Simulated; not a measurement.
# PbTiO3 under a change: holes 2.0×10^21 cm⁻³

The parent structure is PbTiO3 in the cubic perovskite structure (space group Pm-3m, No. 221; a = 3.966 Å).

Perturbation: hole doping at 2.0×10^21 cm⁻³ (0.125 per cell), with a uniform compensating background at fixed cell and a 300 K Fermi–Dirac width.

The values are results of PBE (PAW, without spin-orbit coupling), not measurements. k-mesh 12×12×12 (Γ-centred); smearing 0.0259 eV (Fermi–Dirac).

| quantity | base | changed | shift |
|---|---|---|---|
| gap between the host's bands | 1.66 eV | 1.68 eV | +0.028 eV |
| gap character | indirect, X → Γ | indirect, X → Γ | – |
| Fermi level relative to the doped band's edge (positive inside the band; to 0.05 eV) | – | +0.30 eV | – |

Cost of the whole job for the changed cell (relaxation, final SCF and bands): roughly 23 core-seconds.

Carriers are added with a uniform compensating background; total energy and stress of such cells depend on the potential's zero and are not compared; many-body gap narrowing is missing at this level. Spin-orbit coupling, missing from the scalar runs, can matter with Pb. Stability against distortions was not tested. The final runs are not spin-polarised. Many cubic perovskites are stable only at high temperature; tilts and polar distortions were not tested. This is not the structure that PbTiO3 has at room temperature and ambient pressure.
